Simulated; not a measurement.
Structure of amorphous Si30N44Zr3 (periodic cell):

```xyz
77
Lattice="9.5520 0.0000 0.0000 0.0000 9.5520 0.0000 0.0000 0.0000 9.5520" Properties=species:S:1:pos:R:3 pbc="T T T"
Si     7.9223     5.1193     8.3408
Si     6.9450     8.3173     3.4927
Si     8.1289     3.1662     2.8173
Si     5.2640     3.6571     3.6551
Si     7.2022     5.7534     5.3781
Si     9.5215     1.1833     0.6308
Si     2.1442     4.2875     3.3001
Si     1.9039     9.4203     4.9805
Si     7.3415     7.9892     0.3909
Si     3.8130     8.1889     3.2326
Si     4.0538     3.2951     6.3989
Si     2.7100     8.6659     7.8198
Si     0.4673     4.9950     6.0955
Si     0.7885     2.5733     5.0109
Si     5.1451     0.0330     9.0386
Si     9.0802     9.3715     7.8092
Si     6.7813     7.7996     7.3014
Si     6.7794     2.7239     0.7840
Si     1.0313     3.5071     8.3111
Si     2.9406     1.8416     9.0711
Si     2.3895     1.4704     2.4608
Si     2.8778     5.6053     7.7856
Si     4.3384     6.9357     0.4828
Si     8.4792     1.1695     5.2983
Si     3.4110     4.2195     1.0987
Si     8.5574     6.4376     2.5816
Si     4.7546     6.0043     5.3248
Si     1.9382     6.6093     5.0634
Si     8.9110     8.1220     5.1246
Si     0.3311     5.1030     1.0781
N      1.5785     6.1756     6.7245
N      7.4128     7.5940     2.0504
N      8.6204     2.6940     4.4316
N      5.9944     1.4533     9.5007
N      1.1382     0.5046     1.7119
N      3.3065     2.3523     1.1642
N      1.1412     5.1970     4.4311
N      7.3702     6.7618     8.6804
N      7.9634     9.3987     4.3383
N      2.5528     4.2052     8.7286
N      1.0787     8.7691     8.1974
N      8.2147     1.2682     7.0077
N      3.0185     0.2188     3.6649
N      0.2268     6.7979     1.4267
N      3.8232     4.2374     3.0310
N      1.7900     2.6427     3.6515
N      8.2955     5.0937     6.5281
N      4.9778     2.5381     5.1352
N      8.6254     4.7538     2.3084
N      0.9968     7.9874     4.6657
N      0.9992     3.4306     6.5205
N      5.9452     5.0157     4.4912
N      8.0674     6.8323     4.2773
N      4.6010     5.3065     0.5875
N      8.3991     8.1724     6.7325
N      1.0851     1.9500     8.9835
N      8.4999     9.3293     9.4910
N      6.3953     3.0570     2.5024
N      6.9287     3.7724     8.8768
N      5.7724     9.2863     7.3749
N      9.4836     4.6980     8.9818
N      3.9610     4.9769     6.4837
N      6.0480     6.8122     6.1428
N      3.4086     0.1477     9.0454
N      0.6720     0.9201     5.3997
N      5.6029     8.2122     0.3400
N      5.3666     8.7233     3.7687
N      1.7992     4.5975     1.6724
N      3.3177     7.6833     1.7153
N      3.0603     9.1844     6.2253
N      3.2968     7.1298     8.5352
N      4.0268     2.1977     7.6369
N      8.4072     2.2466     1.3526
N      3.5316     6.9179     4.5044
Zr     1.5173     8.2528     0.7322
Zr     4.8028     0.3598     5.4757
Zr     6.4266     2.1695     7.6435
```

Method: PBE, scalar-relativistic without spin-orbit coupling (plane waves to 420 eV, PAW).

A CHGNet melt-quench gave the starting glass, which DFT then relaxed. N atoms were pushed apart under 1.9 Å during the dynamics, to hinder bonds among them. The hot cell started wider than the set density and was brought back towards it in steps. It is the lowest in DFT energy of 2 quenches. It is a model cell: composition and starting density were chosen by hand, and all elements were melted together. No dispersion term was used. Its density started from a set value of 3.30 and ended at 3.30 g/cm³. The simulated quench (nominally 380 K/ps over its main leg) is rapid and tends to freeze in more defects than a deposited or slowly cooled glass has. One small periodic cell is one sample of the glass; other quenches scatter about these values. The volume was held where the preparation left it, at a PBE pressure of 2.5 GPa. Stress components on the final sampling reach 4.4 GPa.

Neighbours within Si-Si 2.60 Å, Si-N 2.20 Å, Si-Zr 2.93 Å, N-N 1.70 Å, N-Zr 2.71 Å, Zr-Zr 3.41 Å count as bonded. Two cations that share two anions don't count as bonded, nor two that share one unless they lie closer than Si-Si 2.38 Å, Si-Zr 2.85 Å, Zr-Zr 3.32 Å.

Give the coordination numbers, mean bond lengths and angles.


```json
{
  "Mean coordination of Si by anions": "4.00 (1 with 3, 28 with 4, 1 with 5)",
  "Mean coordination of N": "3.07 (1 with 2, 39 with 3, 4 with 4)",
  "Mean coordination of Zr by anions": "5.00 (3 with 5); besides, 1 close contact between two Zr",
  "Mean Si-N bond": "1.757 Å (spread 0.068 Å, 120 counted)",
  "Mean N-Zr bond": "2.232 Å (spread 0.201 Å, 15 counted)",
  "Mean Zr-Zr close contact": "3.257 Å (spread 0.000 Å, 1 counted)",
  "Bond angle at Si": "mean 109.1°, spread 12.6°",
  "Bond angle at N": "mean 116.3°, spread 18.3°",
  "Bond angle at Zr": "mean 101.2°, spread 30.9°"
}
```

Which atoms depart from the most common coordination of their element?

Si11 has 3 (N72 1.65 Å, N62 1.69 Å, N48 1.74 Å); Si25 has 5 (N54 1.69 Å, N68 1.75 Å, N36 1.87 Å, N45 1.98 Å, N40 2.11 Å); N43 has 4 (Si8 1.76 Å, Si10 1.82 Å, Si21 1.85 Å, Zr76 2.55 Å); N53 has 4 (Si29 1.76 Å, Si5 1.77 Å, Si26 1.81 Å, Si2 2.02 Å); N54 has 2 (Si23 1.65 Å, Si25 1.69 Å); N60 has 4 (Si17 1.80 Å, Si15 1.80 Å, Zr76 2.22 Å, Zr77 2.54 Å); N64 has 4 (Si15 1.74 Å, Si12 1.75 Å, Si20 1.76 Å, Zr75 2.68 Å). By anions, no Zr departs: all three have 5.

What Bader charges do the atoms carry, from a run on the zone centre alone?

Means (range): Si +3.08 e (+2.84 to +3.13), N -2.25 e (-2.37 to -2.04), Zr +2.29 e (+2.20 to +2.34).
```csv
atom,charge (e)
Si1,+3.08
Si2,+3.07
Si3,+3.09
Si4,+3.11
Si5,+3.10
Si6,+3.07
Si7,+3.11
Si8,+3.13
Si9,+3.08
Si10,+3.08
Si11,+2.84
Si12,+3.10
Si13,+3.07
Si14,+3.10
Si15,+3.12
Si16,+3.05
Si17,+3.06
Si18,+3.06
Si19,+3.10
Si20,+3.03
Si21,+3.04
Si22,+3.09
Si23,+3.08
Si24,+3.06
Si25,+3.06
Si26,+3.09
Si27,+3.11
Si28,+3.11
Si29,+3.11
Si30,+3.11
N31,-2.32
N32,-2.34
N33,-2.31
N34,-2.04
N35,-2.10
N36,-2.24
N37,-2.33
N38,-2.29
N39,-2.36
N40,-2.24
N41,-2.11
N42,-2.07
N43,-2.27
N44,-2.13
N45,-2.27
N46,-2.35
N47,-2.31
N48,-2.08
N49,-2.32
N50,-2.36
N51,-2.34
N52,-2.33
N53,-2.37
N54,-2.20
N55,-2.34
N56,-2.29
N57,-2.26
N58,-2.30
N59,-2.04
N60,-2.11
N61,-2.33
N62,-2.31
N63,-2.35
N64,-2.32
N65,-2.35
N66,-2.32
N67,-2.15
N68,-2.35
N69,-2.14
N70,-2.10
N71,-2.29
N72,-2.10
N73,-2.31
N74,-2.33
Zr75,+2.34
Zr76,+2.31
Zr77,+2.20
```
